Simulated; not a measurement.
End structure of a constructed model of the (0001) surface of hcp Co, ferromagnetic, from a spin-polarised start, a pseudomorphic layer of Cr in the other hollow (bottom of the slab: a bare face, its two planes held):

```yaml
crystal:
  lattice:
    - [2.49292, 0.00000, 0.00000]
    - [-1.24646, 2.15893, 0.00000]
    - [0.00000, 0.00000, 28.50000]
  atoms:
    - { symbol: Co, position: [0.66667, 0.33333, 0.28161] }
    - { symbol: Co, position: [0.33333, 0.66667, 0.35236] }
    - { symbol: Co, position: [0.66667, 0.33333, 0.42359] }
    - { symbol: Co, position: [0.33333, 0.66667, 0.49445] }
    - { symbol: Co, position: [0.66667, 0.33333, 0.56468] }
    - { symbol: Co, position: [0.33333, 0.66667, 0.63661] }
    - { symbol: Cr, position: [0.00000, 0.00000, 0.70562] }
```

Slab: 7 atoms, 12.4 Å thick at the start with caps and adatoms (thin: gaps and levels are the slab's own); k 17x17x1, smearing 0.1 eV, dipole-corrected; 2 atoms held, the rest relaxed; start symmetry kept, larger cells not searched; spin-polarised, the Cr moment started against those of Co and ending small and still opposed (about -0.25 μB), with about 8.9 μB a cell in all; orders that need a larger cell were not tried, no spin-orbit, no U. In PBE it lies 0.02 eV a 1x1 cell over the lowest computed structure of the same composition (a pseudomorphic layer of Cr in the host's stacking, spin-polarised start).

Task: Predict the work function of the top face from the program with PBE.

Result: 5.33 eV
